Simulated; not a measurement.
N on the 1x1 (11-20) surface of corundum (cut with top plane 3 O), one in a 1x1 cell, energies for each (36.4 Å²). Energies are against ½ N2(g), without zero-point or thermal terms; each row is named by its start (#2, #3: further inequivalent places of a kind).

Host crystal: corundum, with a band gap (PBE, scalar-relativistic without spin-orbit coupling).

All values below come from PBE (plane waves to 420 eV, PAW).

Model: 31-atom slab, 6.6 Å thick at the start under the adsorbate (thin: gaps and levels are the slab's own), 4x3x1 mesh, Fermi-Dirac 0.01 eV, dipole correction, 13 atoms held, the rest relaxed; each run with such symmetry as its start has; spin-polarised, no spin-orbit, no U, no dispersion correction.

A negative adsorption energy means that the adsorbate is more stable on the surface than in its reference. Starts that drift may end in the same place. Heights count from the host atoms within 0.3 Å of the top one. Moments of ungapped slabs depend on the mesh.

| starting site | E_ads (eV) | height (Å) | nearest host atom (Å) | bonded to | change of the vacuum step (eV) | lateral drift (Å) | moment (μB) |
|---|---|---|---|---|---|---|---|
| top O (the adsorbate paired with a surface O atom) | 5.65 | 1.52 | O 1.47 | O | 1.46 | 0.0 | 1.2 |
| top O #2 (the adsorbate paired with a surface O atom) | 3.25 | -0.38 | O 1.36 | 2 Al + O | 0.40 | 0.3 | 1.0 |
| top Al (the adsorbate paired with a surface O atom) | 3.46 | 0.59 | O 1.44 | 2 Al + O | -0.22 | 1.8 | 1.0 |
| over Al at depth 1.0 Å | 4.88 | 0.84 | Al 2.01 | Al | -0.12 | 1.4 | 3.0 |
| over O at depth 1.5 Å | 5.08 | 1.14 | Al 2.36 | 2 Al | -0.18 | 1.2 | 3.0 |
